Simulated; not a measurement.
We consider Al12W (Im-3, No. 204), described by r²SCAN (plane waves, PAW).

Settings: plane-wave cutoff 600 eV, 12×12×12 k mesh, Fermi–Dirac smearing of width 0.049 eV, no spin polarisation, scalar-relativistic PAW data made under PBE.

Computed at the level's own relaxed cell.

Hill averages of the elastic tensor: K = 95.8 GPa, G = 63.2 GPa. Volume 16.485 Å³/atom, mean atomic mass 39.048 u.

Question: Work out the density, the sound velocities of a polycrystal and the elastic Debye temperature, and Pugh's ratio at this level.

Answer: ρ = 1.66054 × 39.048/16.485 = 3.933 g/cm³. v_l = √[(K + 4G/3)/ρ] = 6.766 km/s and v_t = √(G/ρ) = 4.009 km/s. The mean follows from 3/v_m³ = 1/v_l³ + 2/v_t³: v_m = 4.440 km/s. Θ_D = (ħ/k_B) v_m (6π²/V)^(1/3) = 76.38 K Å s/km × 4.440 × 1.5315 Å⁻¹ = 519 K, counting all atoms of the cell. K/G = 1.52, to be set beside Pugh's rough bound of 1.75 between brittle and ductile metals.
